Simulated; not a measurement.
The starting structures come from a database of crystals and need not be the phases stable at ambient conditions.

By PBEsol, the system below comes out a metal.

```yaml
crystal:
  lattice:
    - [3.82597, 0.00000, 0.00000]
    - [0.00000, 3.82597, 0.00000]
    - [0.00000, 0.00000, 3.82597]
  atoms:
    - { symbol: Ti, position: [0.00000, 0.00000, 0.00000] }
    - { symbol: Rh, position: [0.50000, 0.50000, 0.00000] }
    - { symbol: Rh, position: [0.00000, 0.50000, 0.50000] }
    - { symbol: Rh, position: [0.50000, 0.00000, 0.50000] }
```

Space group of this cell: Pm-3m, Cu3Au type. The cell is taken as given; by PBEsol its mean pressure is -5.1 GPa.

The current runs along the normal of the first two printed vectors, the (001) plane. G/A is the ballistic conductance of the perfect crystal per area, without scattering, from the open channels on a mesh of 24 × 24 wavevectors across the current (26 × 26 where the lengths across it are scaled by 0.98), averaged over 0.1 eV about the Fermi level. All runs by the program, plane waves and PAW, without spin-orbit coupling; the base is PBEsol.

```csv
run,mean pressure (GPa),"G/A, both spins (10¹⁵ S/m²)"
base,-5.1,1.06
all lengths scaled by 0.98,11.4,1.13
all lengths scaled by 1.02,-17.1,(withheld)
"lengths across the current scaled by 0.98, ions clamped",5.4,(withheld)
"lengths across the current scaled by 1.02, ions clamped",-13.5,(withheld)
"lengths along the current scaled by 1.03, ions clamped",-11.5,1.01
```

Q: Fill in the missing entries.

A: 
- all lengths scaled by 1.02, G/A, both spins (10¹⁵ S/m²): 1.02
- lengths across the current scaled by 0.98, ions clamped, G/A, both spins (10¹⁵ S/m²): 1.08
- lengths across the current scaled by 1.02, ions clamped, G/A, both spins (10¹⁵ S/m²): 1.04
